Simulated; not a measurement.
A 32-atom cell of (Al,In)As started in the zinc blende structure, site fractions Al 0.750, In 0.250, short-range order -0.06 among the nearest mixed sites (0 is random, a negative value favours unlike neighbours), space group P1 at the end. The mixed sublattice has 16 sites.

The mixing enthalpy is taken against the end members in the zinc blende type, relaxed in the same cell and mesh.

These are PBE (plane waves to 420 eV, PAW) values and carry that method's errors. Scalar-relativistic, without spin–orbit coupling; PBE gaps are too small against experiment. Its k-point mesh 3×3×3, Fermi–Dirac width 0.01 eV.

```csv
cell,energy at zero smearing (eV)
AlAs,-86313.852
InAs,-167271.493
Al3InAs4,-106552.958
```

### Question
Work out the mixing enthalpy per mixed site and the interaction parameter Ω of a regular solution.

### Answer
With x = 4/16 of the second end member, ΔH = [-106552.958 − 12/16 × (-86313.852) − 4/16 × (-167271.493)] / 16 = 19.0 meV against the separate end members. Ω = ΔH / x(1 − x) = 101 meV, which puts the top of the miscibility gap of this model at Ω / 2k = 590 K.
